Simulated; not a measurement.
Consider this model of liquid or glassy (it is in mid-quench) Si40Ge8. The frame is taken from the quench, at a set temperature of 1232 K (mean kinetic temperature of the ramp that ends there 1337 K), run with the CHGNet potential and a short-range wall. The volume is set by the preparation, not predicted. It is a model cell: composition and starting density were chosen by hand, and all elements were melted together. Levels lie close to the Fermi energy in this frame, and no moments were tried. The stretch lasted under a few ps.

```yaml
crystal:
  lattice:
    - [10.11481, 0.00000, 0.00000]
    - [0.00000, 10.11481, 0.00000]
    - [0.00000, 0.00000, 10.11481]
  atoms:
    - { symbol: Si, position: [0.04390, 0.43404, 0.04330] }
    - { symbol: Si, position: [0.91609, 0.68006, 0.44286] }
    - { symbol: Si, position: [0.69975, 0.37856, 0.82582] }
    - { symbol: Si, position: [0.47723, 0.75480, 0.33754] }
    - { symbol: Si, position: [0.51711, 0.09489, 0.81455] }
    - { symbol: Si, position: [0.23931, 0.07477, 0.71636] }
    - { symbol: Si, position: [0.92671, 0.44213, 0.41638] }
    - { symbol: Si, position: [0.23961, 0.80452, 0.29089] }
    - { symbol: Si, position: [0.96455, 0.71788, 0.21719] }
    - { symbol: Si, position: [0.04198, 0.20816, 0.37451] }
    - { symbol: Si, position: [0.24006, 0.18170, 0.08037] }
    - { symbol: Si, position: [0.85451, 0.55837, 0.00005] }
    - { symbol: Si, position: [0.52810, 0.81594, 0.11679] }
    - { symbol: Si, position: [0.77155, 0.27723, 0.17786] }
    - { symbol: Si, position: [0.37511, 0.93739, 0.53174] }
    - { symbol: Si, position: [0.66186, 0.96471, 0.59984] }
    - { symbol: Si, position: [0.80488, 0.14843, 0.42881] }
    - { symbol: Si, position: [0.19904, 0.34852, 0.88172] }
    - { symbol: Si, position: [0.71316, 0.69491, 0.15855] }
    - { symbol: Si, position: [0.88107, 0.07087, 0.66134] }
    - { symbol: Si, position: [0.89741, 0.28802, 0.74464] }
    - { symbol: Si, position: [0.83031, 0.93028, 0.25930] }
    - { symbol: Si, position: [0.53043, 0.69821, 0.72639] }
    - { symbol: Si, position: [0.66053, 0.02700, 0.14280] }
    - { symbol: Si, position: [0.28690, 0.52685, 0.09006] }
    - { symbol: Si, position: [0.04163, 0.43680, 0.62758] }
    - { symbol: Si, position: [0.17693, 0.75961, 0.07994] }
    - { symbol: Si, position: [0.51630, 0.44118, 0.56966] }
    - { symbol: Si, position: [0.55100, 0.22593, 0.61547] }
    - { symbol: Si, position: [0.15240, 0.97598, 0.39680] }
    - { symbol: Si, position: [0.04689, 0.13109, 0.85285] }
    - { symbol: Si, position: [0.71487, 0.81474, 0.44962] }
    - { symbol: Si, position: [0.55416, 0.61556, 0.98163] }
    - { symbol: Si, position: [0.45140, 0.85701, 0.88993] }
    - { symbol: Si, position: [0.74682, 0.60531, 0.78295] }
    - { symbol: Si, position: [0.15911, 0.40216, 0.25855] }
    - { symbol: Si, position: [0.00571, 0.21395, 0.13488] }
    - { symbol: Si, position: [0.22131, 0.92009, 0.91594] }
    - { symbol: Si, position: [0.39078, 0.30047, 0.21399] }
    - { symbol: Si, position: [0.45370, 0.49498, 0.31520] }
    - { symbol: Ge, position: [0.57195, 0.31414, 0.01192] }
    - { symbol: Ge, position: [0.29279, 0.17378, 0.50333] }
    - { symbol: Ge, position: [0.68668, 0.50186, 0.31535] }
    - { symbol: Ge, position: [0.06600, 0.91764, 0.61008] }
    - { symbol: Ge, position: [0.74203, 0.11226, 0.92049] }
    - { symbol: Ge, position: [0.38192, 0.50435, 0.79468] }
    - { symbol: Ge, position: [0.96588, 0.70295, 0.68814] }
    - { symbol: Ge, position: [0.51944, 0.12918, 0.34797] }
```

Method: PBE, scalar-relativistic without spin-orbit coupling (plane waves to 420 eV, PAW). Sampling: one k-point at (1/4, 1/4, 1/4); Fermi-Dirac width 0.1 eV; no spin polarisation. One k-point is coarse where levels lie close to the Fermi energy, as here: forces can move by some tenths of an eV/Å on a denser mesh.

### Question
What static pressure (without the ions' kinetic part) does the frame have on this sampling and cutoff?

### Answer
-30.5 kbar

### Question
Which atoms bear the largest forces, and how large is the r.m.s. force component?

### Answer
Si32 (2.48 eV/Å along [0.01, -0.49, -0.87]), Si16 (2.36 eV/Å along [-0.20, 0.71, 0.68]), Si19 (2.34 eV/Å along [0.85, -0.49, 0.18]), Si40 (1.68 eV/Å along [-0.47, 0.57, 0.68]), Si13 (1.49 eV/Å along [-0.31, 0.91, -0.27]), Ge43 (1.46 eV/Å along [0.99, -0.12, -0.08]), Si20 (1.43 eV/Å along [-0.76, -0.28, -0.58]), Si12 (1.40 eV/Å along [-0.86, 0.51, 0.06]). The r.m.s. component is 0.62 eV/Å.
